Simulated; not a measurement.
The reference is KPH$_{2}$SO$_{3}$ (space group Cm, No. 8; a = 6.500 Å, b = 6.266 Å, c = 5.934 Å, α = 90.00°, β = 109.55°, γ = 90.00°).

Now apply this change: full substitution P → Si; the structure is relaxed again.

Levels (PAW): PBEsol (420 eV, no spin-orbit coupling); r2SCAN (500 eV, no SOC).

The geometry is relaxed with PBEsol.

- PBEsol gap character = indirect, k = (0.100, 0.100, -0.222) in the run's primitive reciprocal basis → k = (0.300, 0.300, 0) in the run's primitive reciprocal basis
- PBEsol band gap = 0.19 eV
- PBEsol pressure = 0.00 GPa
- PBEsol width of the top valence band = 0.60 eV

With r2SCAN at the same geometry, the gap character becomes indirect, k = (0.100, 0.100, -0.222) in the run's primitive reciprocal basis → Y₂ (PBEsol: indirect, k = (0.100, 0.100, -0.222) in the run's primitive reciprocal basis → k = (0.300, 0.300, 0) in the run's primitive reciprocal basis); the band gap grows by 0.62 eV to 0.81 eV; the pressure goes from zero to -0.83 GPa; the width of the top valence band decreases by 0.064 eV, from 0.60 eV to 0.53 eV.

With Si in place of P, the cell has an odd number of electrons. Both levels give a ferromagnetic state with a total moment of 1.00 µB per cell, and the gaps are those of this state. Another magnetic order could lie lower, and this small cell can't hold antiferromagnetic ones between cells. Single points use the geometry relaxed with PBEsol. Their cutoffs differ, which shifts pressures a little. No phonon test of stability was made. As relaxed here, KSiH2SO3 is a hypothetical phase, not in the database extracts checked. The zero or small gap of KSiH2SO3 can change with the level of theory.
